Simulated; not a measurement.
The reference is KNbO3 in the cubic perovskite structure (space group Pm-3m, No. 221; a = 3.986 Å). Axes: x, y, z lie along the cube axes.

Modification: a pure shear with ε_yz = ε_zy = 0.0364; the atoms relax in the strained cell.

Levels (PAW): PBEsol (420 eV, no SOC); PBEsol+SOC (420 eV, noncollinear with spin-orbit coupling).

The geometry is relaxed with PBEsol.

- PBEsol gap character = indirect, T → Γ
- PBEsol smallest direct gap = 1.87 eV
- PBEsol lowest conduction level above the VBM at special points = Γ 1.36 eV; Z 1.57 eV; S 1.57 eV; C₀ 4.02 eV

How does going to PBEsol+SOC change the gap character, smallest direct gap and lowest conduction level above the VBM at special points?

The gap character remains indirect, T → Γ; the smallest direct gap shrinks by 0.025 eV (1.87 eV → 1.85 eV); the lowest conduction level above the VBM at special points goes from Γ 1.36 eV; Z 1.57 eV; S 1.57 eV; C₀ 4.02 eV to Γ 1.34 eV; Z 1.57 eV; S 1.57 eV; C₀ 4.02 eV.

Single points use the geometry relaxed with PBEsol. Differences between runs with and without spin-orbit coupling are approximate. No phonon test of stability was made. Many cubic perovskites are stable only at high temperature; tilts and polar distortions were not tested. This is not the structure that KNbO3 has at room temperature and ambient pressure. k-point labels follow each cell's own Brillouin zone.
